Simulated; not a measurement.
A junction of BeTe and ZnS (zinc blende or diamond type) with the (110) plane, the lattice of Si, plain interfaces has a valence offset of -1.64 eV and a conduction offset of -0.56 eV (ZnS less BeTe; cell of 7/7 layers).

Plane-wave PAW runs of the program at 420 eV without spin–orbit coupling: superlattices relaxed at PBE give the line-up of the potential, and HSE06 the edges of the strained bulks, on coarser meshes and at the points of PBE's edges. Conduction edges are the lowest valleys, and lattices are PBE's, which mostly lie over measured ones. Materials are held in the type named, stable or not, and perovskites are cubic and untilted by symmetry.

The pair is picked from cases where an offset moves by 0.05 eV or more; the largest jumps are left out as doubtful line-ups.

How do they change on going to the lattice of ZnS, all else kept?

The valence offset moves by -0.07 eV to -1.71 eV, and the conduction offset moves by +0.11 eV to -0.45 eV.
